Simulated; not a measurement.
System: O vacancy in monoclinic HfO2 strained by -1.5 % along x and y, z held (neutral cell). The step: a nearby O atom hops onto the vacant site; the atom moves 2.69 Å along (0.01, -0.15, 0.48) of the unit cell; the moving atom starts with neighbours Hf at 2.04, Hf at 2.06, Hf at 2.12; O at 2.53, O at 2.55 Å and ends with Hf at 2.02, Hf at 2.05, Hf at 2.16; O at 2.54, O at 2.57 Å. DFT values are from the program (plane-wave PAW, 420 eV unless said) in a cell of 96 host sites, spin-restricted, static, with no finite-size correction. The charge state is imposed; whether it is stable for some Fermi level was not computed. Forms of the defect that were not tried may lie lower. The start lies 0.097 eV above the lowest site run (PBE). For the PBE band: the saddle point's order was not checked.

```
Level                                                              Forward barrier (eV)  Cost of the band or of the saddle's single point
-----------------------------------------------------------------  --------------------  ------------------------------------------------
CHGNet universal potential (has no charge state), its own band                     0.65                                                 -
PBE, the Γ point alone, band relaxed                                               1.69            about 60 core-minutes (a rough figure)
PBE, a 2×2×2 k-point mesh shifted by half a step, same geometries                  1.74                      very roughly 26 core-minutes
```

The program is a first-principles code.
